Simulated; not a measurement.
The reference is BeSe in the zinc blende structure (space group F-43m, No. 216).

```
CELL_PARAMETERS angstrom
      0.00000     2.54081     2.54081
      2.54081     0.00000     2.54081
      2.54081     2.54081     0.00000
ATOMIC_POSITIONS crystal
  Be 0.00000 0.00000 0.00000
  Se 0.25000 0.25000 0.25000
```

Calculations: LDA, PAW, 420 eV (scalar-relativistic without spin-orbit coupling).

Before the change:

| Quantity | Value |
|---|---|
| Hole mass | 0.24, 0.45, 0.45 mₑ (at Γ) |
| Electron mass | 0.83 mₑ along k, 0.26 mₑ across (at X) |
| Smallest direct gap | 4.43 eV |

Perturbation: the cell is scaled by 1.0100 in all directions, atoms relaxed at fixed cell.

Task: What does the calculation give for the hole mass after the change?

Result: The hole mass (degenerate bands, along [100]) goes from 0.24, 0.45, 0.45 mₑ (at Γ) to 0.23, 0.46, 0.46 mₑ (at Γ).

Task: How does this affect the electron mass?

Result: The electron mass goes from 0.83 mₑ along k, 0.26 mₑ across (at X) to 0.85 mₑ along k, 0.26 mₑ across (at X).

Task: Estimate the effect on the smallest direct gap.

Result: The smallest direct gap falls by 0.22 eV, from 4.43 eV to 4.21 eV.

Task: Predict the mean deformation potential ΔEg/Δln V of the indirect gap (Γ to X) over this change.

Result: The mean deformation potential ΔEg/Δln V of the indirect gap comes out as +2.1 eV: this gap widens on expansion, while the direct gap at Γ narrows.

The reference cell is relaxed; only the changed cell carries an imposed strain. Masses are band curvatures over ±0.01 Å⁻¹ around the edge. Along k means along the line from Γ to the band edge. Stability against distortions was not tested.
